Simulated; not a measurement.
The parent structure is Al (space group P6_3/mmc, No. 194; a = 2.8294 Å, c = 9.3691 Å; a cell from a computed database, its experimental status unchecked).

Method: PBEsol, PAW, 420 eV, 19×19×5 k-mesh (no SOC). The split of the volume between a and c still depends on the k-mesh.

For the base:

* **Lattice parameter a**: 2.829 Å

Perturbation: a hydrostatic pressure of 3 GPa.

Predict the new lattice parameter a.

The lattice parameter a shrinks by 0.028 Å to 2.801 Å.

Load acts through the strain it causes; cell and atoms are relaxed under it. No phonon test of stability was made. This is not the structure that Al has at room temperature and ambient pressure.
